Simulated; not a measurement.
A periodic model of amorphous hafnium silicate (Hf₁₈O₃₈Si): The frame is taken from the quench, at a set temperature of 300 K (mean kinetic temperature of the stretch 340 K), run with the CHGNet potential and a short-range wall. O atoms were pushed apart under 1.9 Å during the dynamics, to hinder bonds among them. The volume is set by the preparation, not predicted. It is a model cell: composition and starting density were chosen by hand, and all elements were melted together. The stretch lasted under a few ps.

```xyz
57
Lattice="9.0551 0.0000 0.0000 0.0000 9.0551 0.0000 0.0000 0.0000 9.0551" Properties=species:S:1:pos:R:3 pbc="T T T"
Hf     3.8569     7.3567     1.6471
Hf     8.1722     8.0177     7.6437
Hf     5.0231     4.9102     3.6653
Hf     1.9788     0.8089     7.6846
Hf     2.3203     4.2115     6.9759
Hf     5.2972     1.4198     2.6725
Hf     8.3250     3.1830     2.8469
Hf     1.3648     6.3624     4.3059
Hf     0.9850     9.0490     2.1540
Hf     2.5415     2.4893     4.1564
Hf     7.3093     2.1091     8.8759
Hf     0.8354     5.4455     0.9887
Hf     4.1733     3.6217     0.3887
Hf     8.4840     1.3062     5.2814
Hf     6.7689     5.7062     0.3856
Hf     6.9017     7.7958     3.8860
Hf     4.6143     6.4519     6.9310
Hf     7.6924     4.6226     6.3593
O      6.6305     4.0956     8.1914
O      4.2595     4.6100     7.5928
O      2.0706     8.2450     4.5599
O      5.5067     8.3753     2.3874
O      5.5925     2.1017     0.7983
O      2.6164     6.1665     6.2359
O      6.3196     3.3065     3.0906
O      8.1953     4.2417     1.1096
O      8.4993     6.7541     0.3193
O      4.9954     5.1802     1.3565
O      6.5764     6.0460     2.9823
O      3.9605     1.0872     4.4414
O      2.8115     2.4804     8.2815
O      1.7822     7.1060     1.7239
O      3.4811     6.1543     3.3519
O      0.9300     9.0469     0.1237
O      8.8854     7.8081     3.1977
O      7.6499     2.1940     6.9110
O      4.8967     7.8320     5.0966
O      0.6168     0.0174     6.5440
O      1.6844     2.3707     5.9307
O      3.4597     8.9208     6.8044
O      0.8537     4.6878     2.9260
O      8.2994     1.6239     1.4784
O      2.4411     4.7634     0.1354
O      0.7205     1.6476     3.4981
O      3.0558     0.1213     2.0617
O      8.2158     3.3565     4.8823
O      0.3219     4.6439     7.5224
O      3.7479     2.8652     2.4104
O      7.4465     8.5435     5.7806
O      4.3453     7.2713     8.6892
O      6.6441     6.5396     7.5355
O      8.7031     6.1749     5.3715
O      5.9004     5.3068     5.4213
O      3.3599     4.0433     4.9192
O      7.0503     0.1636     8.6033
O      7.0740     0.8943     3.8278
Si     3.5495     8.6976     5.1772
```

The numbers are results of PBE, scalar-relativistic without spin-orbit coupling (plane waves to 420 eV, PAW), not measurements. Sampling: the zone centre alone; Fermi-Dirac width 0.02 eV; no spin polarisation.

Task: What static pressure (without the ions' kinetic part) does the frame have on this sampling and cutoff?

Result: 1.57 GPa

Task: Which atoms bear the largest forces, and how large is the r.m.s. force component?

Result: Hf14 (2.73 eV/Å along [-0.23, -0.48, 0.85]), O50 (1.89 eV/Å along [0.00, -0.10, 0.99]), Hf17 (1.86 eV/Å along [-0.18, 0.60, -0.78]), O39 (1.77 eV/Å along [-0.43, -0.20, 0.88]), Hf10 (1.72 eV/Å along [0.25, -0.09, -0.96]), Hf16 (1.55 eV/Å along [0.21, 0.04, 0.98]), O23 (1.55 eV/Å along [-0.91, -0.04, -0.42]), Hf9 (1.52 eV/Å along [0.22, -0.04, -0.97]). The r.m.s. component is 0.63 eV/Å.
